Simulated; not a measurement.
System: interstitial Rb in RbAlF4 (P4/mbm) (charge state +1). Level of theory: PBE, PAW (plane waves to 420 eV).

Settings: 96 host sites, the relaxed PBE lattice, the Γ point alone, smearing 0.01 eV, spin-restricted, no image-charge correction. Static, classical nuclei. The charge state is imposed; whether it is stable for some Fermi level was not computed. Sites that were not tried may lie lower.

Barriers: single points on a 2×2×2 k-point mesh shifted by half a step at the bands' geometries.

Relaxed starting cell (atoms counted from 1):

```yaml
crystal:
  lattice:
    - [10.44616, 0.00000, 0.00000]
    - [0.00000, 10.44616, 0.00000]
    - [0.00000, 0.00000, 12.83339]
  atoms:
    - { symbol: Rb, position: [0.25320, 0.00323, 0.25100] }
    - { symbol: Rb, position: [0.25359, 0.00355, 0.75111] }
    - { symbol: Rb, position: [0.25341, 0.49686, 0.25121] }
    - { symbol: Rb, position: [0.25360, 0.49670, 0.75112] }
    - { symbol: Rb, position: [0.74683, 0.00343, 0.25143] }
    - { symbol: Rb, position: [0.74668, 0.00361, 0.75171] }
    - { symbol: Rb, position: [0.74706, 0.49709, 0.25097] }
    - { symbol: Rb, position: [0.74681, 0.49675, 0.75101] }
    - { symbol: Rb, position: [0.00018, 0.25012, 0.25141] }
    - { symbol: Rb, position: [0.00014, 0.25012, 0.75132] }
    - { symbol: Rb, position: [0.00018, 0.75015, 0.25123] }
    - { symbol: Rb, position: [0.99951, 0.75094, 0.63951] }
    - { symbol: Rb, position: [0.50019, 0.25013, 0.25121] }
    - { symbol: Rb, position: [0.50016, 0.25016, 0.75100] }
    - { symbol: Rb, position: [0.50017, 0.75011, 0.25141] }
    - { symbol: Rb, position: [0.50016, 0.75013, 0.75130] }
    - { symbol: Al, position: [0.25260, 0.25063, 0.00226] }
    - { symbol: Al, position: [0.25224, 0.25103, 0.50035] }
    - { symbol: Al, position: [0.25808, 0.75117, 0.00966] }
    - { symbol: Al, position: [0.25757, 0.75152, 0.49327] }
    - { symbol: Al, position: [0.74804, 0.24925, 0.00202] }
    - { symbol: Al, position: [0.74773, 0.24965, 0.50009] }
    - { symbol: Al, position: [0.74268, 0.74877, 0.00929] }
    - { symbol: Al, position: [0.74227, 0.74914, 0.49285] }
    - { symbol: Al, position: [0.00151, 0.00759, 0.00921] }
    - { symbol: Al, position: [0.00117, 0.00805, 0.49278] }
    - { symbol: Al, position: [0.99913, 0.49219, 0.00975] }
    - { symbol: Al, position: [0.99878, 0.49276, 0.49333] }
    - { symbol: Al, position: [0.50104, 0.00225, 0.00196] }
    - { symbol: Al, position: [0.50065, 0.00258, 0.50005] }
    - { symbol: Al, position: [0.49965, 0.49769, 0.00231] }
    - { symbol: Al, position: [0.49927, 0.49805, 0.50040] }
    - { symbol: F, position: [0.25720, 0.25181, 0.14059] }
    - { symbol: F, position: [0.24576, 0.24860, 0.63951] }
    - { symbol: F, position: [0.25524, 0.74702, 0.14651] }
    - { symbol: F, position: [0.25405, 0.75361, 0.63300] }
    - { symbol: F, position: [0.74347, 0.24694, 0.14030] }
    - { symbol: F, position: [0.75395, 0.25071, 0.63926] }
    - { symbol: F, position: [0.74517, 0.75331, 0.14612] }
    - { symbol: F, position: [0.74520, 0.74726, 0.63254] }
    - { symbol: F, position: [0.25691, 0.25313, 0.36206] }
    - { symbol: F, position: [0.24613, 0.24917, 0.86310] }
    - { symbol: F, position: [0.25505, 0.74729, 0.35642] }
    - { symbol: F, position: [0.25490, 0.75317, 0.86998] }
    - { symbol: F, position: [0.74338, 0.24889, 0.36174] }
    - { symbol: F, position: [0.75442, 0.25193, 0.86284] }
    - { symbol: F, position: [0.74545, 0.75311, 0.35599] }
    - { symbol: F, position: [0.74628, 0.74636, 0.86958] }
    - { symbol: F, position: [0.99710, 0.00485, 0.35593] }
    - { symbol: F, position: [0.00390, 0.00389, 0.86949] }
    - { symbol: F, position: [0.00290, 0.49526, 0.35649] }
    - { symbol: F, position: [0.99709, 0.49525, 0.87007] }
    - { symbol: F, position: [0.50153, 0.00689, 0.36169] }
    - { symbol: F, position: [0.49858, 0.99573, 0.86279] }
    - { symbol: F, position: [0.49730, 0.49337, 0.36211] }
    - { symbol: F, position: [0.50132, 0.50402, 0.86315] }
    - { symbol: F, position: [0.99698, 0.00521, 0.14604] }
    - { symbol: F, position: [0.00314, 0.00518, 0.63247] }
    - { symbol: F, position: [0.00329, 0.49515, 0.14660] }
    - { symbol: F, position: [0.99677, 0.49632, 0.63307] }
    - { symbol: F, position: [0.50313, 0.00697, 0.14023] }
    - { symbol: F, position: [0.49949, 0.99637, 0.63921] }
    - { symbol: F, position: [0.49826, 0.49325, 0.14065] }
    - { symbol: F, position: [0.50160, 0.50454, 0.63957] }
    - { symbol: F, position: [0.10891, 0.35649, 0.00581] }
    - { symbol: F, position: [0.10861, 0.35706, 0.49757] }
    - { symbol: F, position: [0.11541, 0.86497, 0.01483] }
    - { symbol: F, position: [0.11504, 0.86547, 0.48791] }
    - { symbol: F, position: [0.60633, 0.35597, 0.99808] }
    - { symbol: F, position: [0.60602, 0.35635, 0.50464] }
    - { symbol: F, position: [0.60695, 0.85854, 0.00475] }
    - { symbol: F, position: [0.60654, 0.85890, 0.49650] }
    - { symbol: F, position: [0.39431, 0.14395, 0.99776] }
    - { symbol: F, position: [0.39393, 0.14427, 0.50450] }
    - { symbol: F, position: [0.39380, 0.64140, 0.00562] }
    - { symbol: F, position: [0.39326, 0.64168, 0.49754] }
    - { symbol: F, position: [0.89175, 0.14333, 0.00456] }
    - { symbol: F, position: [0.89139, 0.14377, 0.49646] }
    - { symbol: F, position: [0.88530, 0.63485, 0.01488] }
    - { symbol: F, position: [0.88485, 0.63528, 0.48803] }
    - { symbol: F, position: [0.14390, 0.11038, 0.00789] }
    - { symbol: F, position: [0.14349, 0.11092, 0.49388] }
    - { symbol: F, position: [0.13836, 0.61193, 0.00616] }
    - { symbol: F, position: [0.13779, 0.61254, 0.49679] }
    - { symbol: F, position: [0.64432, 0.10597, 0.99568] }
    - { symbol: F, position: [0.64392, 0.10637, 0.50494] }
    - { symbol: F, position: [0.63990, 0.60638, 0.00806] }
    - { symbol: F, position: [0.63940, 0.60680, 0.49405] }
    - { symbol: F, position: [0.35635, 0.39393, 0.99690] }
    - { symbol: F, position: [0.35604, 0.39426, 0.50653] }
    - { symbol: F, position: [0.36086, 0.89354, 0.00840] }
    - { symbol: F, position: [0.36045, 0.89384, 0.49478] }
    - { symbol: F, position: [0.85675, 0.38942, 0.00858] }
    - { symbol: F, position: [0.85645, 0.38988, 0.49494] }
    - { symbol: F, position: [0.86242, 0.88786, 0.00561] }
    - { symbol: F, position: [0.86196, 0.88836, 0.49646] }
    - { symbol: Rb, position: [0.00075, 0.74939, 0.86319] }
```
Cell charge +1.

End state 1 differs by these moves (Å; atoms that move under 0.15 Å are left out):

| atom | element | Δx | Δy | Δz |
|---|---|---|---|---|
| 8 | Rb | 0.02 | 0.02 | -1.44 |
| 12 | Rb | 0.04 | 0.03 | 1.39 |
| 43 | F | -0.13 | 0.10 | 0.08 |
| 49 | F | 0.10 | -0.12 | 0.08 |
| 67 | F | -0.09 | -0.09 | -0.18 |
| 68 | F | -0.09 | -0.10 | 0.28 |
| 69 | F | 0.07 | 0.08 | 0.12 |
| 80 | F | 0.03 | 0.03 | 0.14 |
| 81 | F | 0.00 | -0.04 | -0.16 |
| 91 | F | -0.05 | 0.00 | -0.17 |
| 97 | Rb | -2.61 | -2.59 | -0.01 |

Question: Predict the forward and backward barriers to end state 1 from PBE, PAW.

Answer: forward 0.83 eV, backward 0.83 eV; at the saddle point atom 97 has neighbours 2 F at 2.47, F at 2.55, 2 F at 2.77; Rb at 2.89, Rb at 3.00 Å. The check of the saddle point's order was inconclusive, and it lies on a symmetry element of the cell, where a band can be held.
